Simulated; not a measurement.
## Defect calculation: O_N in the NiAs-type model of WN (P6_3/mmc)

These are PBE, PAW (plane waves to 420 eV) values and carry that method's errors. Cell and caveats: 96-site cell; 4×4×3 shifted k-points; start: the N site; no spin–orbit coupling; energies good to tenths of an eV; the relaxation kept the symmetry of the starting site; flagged in the runs: a host that isn't quite at rest in this cell.

Neighbours after relaxation, in Å: of the O atom: W 2.26, W 2.26, W 2.26, W 2.26, W 2.27, W 2.27.

```tsv
charge	moment (μB)	largest move off a lattice site (Å)
0	not spin-polarised	0.08
```

Flagged in the runs: a host that isn't quite at rest in this cell.

All states together cost very roughly 40 core-minutes.
